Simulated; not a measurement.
Results of rVV10 (plane waves, PAW) for L1₀ (CuAu-type) FePd.

Numerical settings: plane-wave cutoff 520 eV, 20×20×16 k mesh (along the axes of the cell as run), Fermi–Dirac smearing 0.05 eV, spin-polarised with parallel moments, scalar-relativistic PAW data made under PBE.

The cell is scaled about its equilibrium volume (c/a stays at 1.392):

Shape and atoms are relaxed at each volume.

```csv
V (Å³/atom),P (GPa),moment (μB per cell of 2 atoms)
13.523,7.51,3.22
13.805,3.52,3.24
14.087,0.00,3.26
14.368,-3.11,3.28
14.650,-5.85,3.30
```

Note: the bulk modulus comes from volumes at which shape and atoms were relaxed.
